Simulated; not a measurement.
# Al: energy against volume

Al (fcc, Fm-3m, 15.807 Å³/atom at rest, cube axes along x, y and z) under an equal strain ε along all three axes. LDA in a plane-wave DFT program (PAW, default set), 420 eV, 28×28×28 Γ-centred mesh, Fermi-Dirac smearing 0.10 eV; ions are relaxed within the symmetry of each cell.

Here V stands for volume and E for E less E0.

```
volume (Å³/atom)  E less E0 (meV/atom)  pressure (GPa)
----------------  --------------------  --------------
14.427                               ?               ?
14.878                           15.66            5.83
15.107                            8.59            4.21
15.338                            3.70            2.70
15.571                            0.87            1.30
15.807                            0.00            0.00
16.046                            0.99           -1.21
16.286                            3.75           -2.33
16.529                            8.16           -3.37
16.775                           14.16           -4.33
```

Taking the third-order Birch-Murnaghan form, a cubic in V^(-2/3) for E over the 9 complete rows: With u = V^(-2/3) - 0.159, the rows have u = 0.006312, 0.004637, 0.002990, 0.001370, -0.000231, -0.001811, -0.003359, -0.004888, -0.006399. Least squares gives E = 0.012 + 121.9·u + 369142·u² + 697709·u³. Residuals (row less fit): -0.004, 0.006, 0.005, -0.004, -0.004, -0.008, 0.009, 0.006, -0.004; standard error 0.008 (degrees of freedom: 5). Its minimum lies at u = -0.000165, so V0 = (0.158835)^(-3/2) = 15.80. There d²E/du² = 737600 and d³E/du³ = 4186000, so B0 = (4/9) × 15.80^(-7/3) × 737600 × 0.160218 = 83.9 GPa (the last factor turns the table's units into GPa).

Task: Estimate the missing E (V = 14.427); what did the run itself give?

Result: u = 0.009739, so E = 0.012 + 121.9 × 0.009739 + 369142 × 0.009739² + 697709 × 0.009739³ = 36.856 meV/atom. The calculation gives 36.80 meV/atom, 0.056 meV/atom below the prediction (0.2 % of the range of E in the table). The row lies outside the fitted rows, so this is an extrapolation. From the scatter of the fitted rows alone, a prediction at this place has a standard error of 0.037 meV/atom, so the miss is 1.5 times that.

In a metal these values are sensitive to mesh and smearing; energies are taken to zero smearing, stresses follow the free energy. Other structures, which can take over under pressure, weren't tried. Rows are the converged runs of the series near zero and its far end; series whose fitted rows scatter by over a few per cent of the range, as at a crossing or softening among them, aren't shown in this form.
